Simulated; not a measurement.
A structure of InSe on WS2 (WS2 trigonal-prismatic (1H); layers strained to one cell) off equilibrium:

```
CELL_PARAMETERS angstrom
     10.94434     0.00000     0.00000
     -5.47217     9.47808     0.00000
      0.00000     0.00000    29.72000
ATOMIC_POSITIONS crystal
  S  0.16667 0.50000 0.30283
  S  0.33333 0.83333 0.30283
  S  0.16667 0.00000 0.30283
  S  0.33333 0.33333 0.30283
  S  0.50000 0.66667 0.30283
  S  0.50000 0.16667 0.30283
  S  0.66667 0.50000 0.30283
  S  0.83333 0.83333 0.30283
  S  0.66667 0.00000 0.30283
  S  0.83333 0.33333 0.30283
  S  0.00000 0.66667 0.30283
  S  0.00000 0.16667 0.30283
  W  0.16667 0.66667 0.35565
  W  0.33333 0.00000 0.35565
  W  0.16667 0.16667 0.35565
  W  0.33333 0.50000 0.35565
  W  0.50000 0.83333 0.35565
  W  0.50000 0.33333 0.35565
  W  0.66667 0.66667 0.35565
  W  0.83333 0.00000 0.35565
  W  0.66667 0.16667 0.35565
  W  0.83333 0.50000 0.35565
  W  0.00000 0.83333 0.35565
  W  0.00000 0.33333 0.35565
  S  0.16667 0.50000 0.40848
  S  0.33333 0.83333 0.40848
  S  0.16667 0.00000 0.40848
  S  0.33333 0.33333 0.40848
  S  0.50000 0.66667 0.40848
  S  0.50000 0.16667 0.40848
  S  0.66667 0.50000 0.40848
  S  0.83333 0.83333 0.40848
  S  0.66667 0.00000 0.40848
  S  0.83333 0.33333 0.40848
  S  0.00000 0.66667 0.40848
  S  0.00000 0.16667 0.40848
  Se 0.14286 0.71429 0.51615
  Se 0.00000 0.00000 0.51615
  Se 0.28571 0.42857 0.51615
  Se 0.57143 0.85714 0.51615
  Se 0.42857 0.14286 0.51615
  Se 0.71429 0.57143 0.51615
  Se 0.85714 0.28571 0.51615
  In 0.09524 0.47619 0.55922
  In 0.95238 0.76190 0.55922
  In 0.23810 0.19048 0.55922
  In 0.52381 0.61905 0.55922
  In 0.38095 0.90476 0.55922
  In 0.66667 0.33333 0.55922
  In 0.80952 0.04762 0.55922
  In 0.09524 0.47619 0.65410
  In 0.95238 0.76190 0.65410
  In 0.23810 0.19048 0.65410
  In 0.52381 0.61905 0.65410
  In 0.38095 0.90476 0.65410
  In 0.66667 0.33333 0.65410
  In 0.80952 0.04762 0.65410
  Se 0.14286 0.71429 0.69717
  Se 0.00000 0.00000 0.69717
  Se 0.28571 0.42857 0.69717
  Se 0.57143 0.85714 0.69717
  Se 0.42857 0.14286 0.69717
  Se 0.71429 0.57143 0.69717
  Se 0.85714 0.28571 0.69717
```

All values below come from PBE+D3(BJ) (plane waves to 420 eV, PAW). No spin–orbit coupling. Its k-point mesh 3×3×1, Fermi–Dirac width 0.01 eV. A dipole correction is on.

What forces act on the atoms (eV/Å, in the order given)?


| atom | Fx | Fy | Fz |
|---|---|---|---|
| S1 | 0.000 | -0.001 | -0.119 |
| S2 | -0.001 | 0.000 | -0.119 |
| S3 | 0.000 | 0.000 | -0.120 |
| S4 | 0.001 | 0.000 | -0.121 |
| S5 | 0.001 | 0.000 | -0.119 |
| S6 | 0.000 | 0.000 | -0.128 |
| S7 | 0.000 | 0.000 | -0.128 |
| S8 | 0.000 | 0.000 | -0.120 |
| S9 | -0.001 | 0.001 | -0.121 |
| S10 | 0.000 | 0.000 | -0.128 |
| S11 | -0.001 | -0.001 | -0.121 |
| S12 | 0.000 | 0.000 | -0.120 |
| W13 | -0.018 | 0.003 | 0.060 |
| W14 | 0.015 | 0.021 | 0.041 |
| W15 | 0.006 | -0.004 | 0.056 |
| W16 | 0.006 | -0.018 | 0.060 |
| W17 | 0.012 | 0.014 | 0.060 |
| W18 | 0.021 | -0.014 | -0.016 |
| W19 | 0.011 | -0.023 | 0.041 |
| W20 | 0.000 | 0.007 | 0.056 |
| W21 | 0.002 | 0.025 | -0.016 |
| W22 | -0.023 | -0.011 | -0.016 |
| W23 | -0.006 | -0.003 | 0.056 |
| W24 | -0.026 | 0.002 | 0.041 |
| S25 | -0.027 | 0.016 | 0.156 |
| S26 | 0.027 | 0.015 | 0.156 |
| S27 | 0.029 | 0.002 | 0.143 |
| S28 | 0.035 | -0.030 | 0.075 |
| S29 | 0.000 | -0.031 | 0.156 |
| S30 | 0.075 | 0.023 | -0.112 |
| S31 | -0.018 | -0.076 | -0.112 |
| S32 | -0.013 | -0.026 | 0.143 |
| S33 | 0.008 | 0.045 | 0.075 |
| S34 | -0.057 | 0.053 | -0.112 |
| S35 | -0.043 | -0.015 | 0.075 |
| S36 | -0.016 | 0.024 | 0.143 |
| Se37 | 0.033 | 0.014 | 0.272 |
| Se38 | 0.000 | 0.000 | 0.233 |
| Se39 | -0.029 | 0.022 | 0.272 |
| Se40 | -0.005 | -0.036 | 0.272 |
| Se41 | -0.076 | -0.018 | 0.379 |
| Se42 | 0.022 | 0.074 | 0.379 |
| Se43 | 0.053 | -0.056 | 0.379 |
| In44 | 0.020 | 0.007 | -0.178 |
| In45 | -0.006 | -0.002 | -0.182 |
| In46 | 0.005 | -0.004 | -0.182 |
| In47 | -0.016 | 0.013 | -0.178 |
| In48 | -0.004 | -0.021 | -0.178 |
| In49 | 0.000 | 0.000 | -0.179 |
| In50 | 0.001 | 0.006 | -0.182 |
| In51 | 0.002 | 0.003 | 0.177 |
| In52 | 0.006 | 0.006 | 0.176 |
| In53 | -0.009 | 0.002 | 0.176 |
| In54 | -0.003 | 0.000 | 0.177 |
| In55 | 0.002 | -0.003 | 0.177 |
| In56 | 0.000 | 0.000 | 0.190 |
| In57 | 0.002 | -0.009 | 0.176 |
| Se58 | 0.000 | 0.000 | -0.272 |
| Se59 | 0.000 | 0.000 | -0.270 |
| Se60 | 0.000 | 0.000 | -0.272 |
| Se61 | 0.000 | 0.000 | -0.272 |
| Se62 | 0.002 | 0.005 | -0.280 |
| Se63 | 0.003 | -0.005 | -0.280 |
| Se64 | -0.006 | -0.001 | -0.280 |
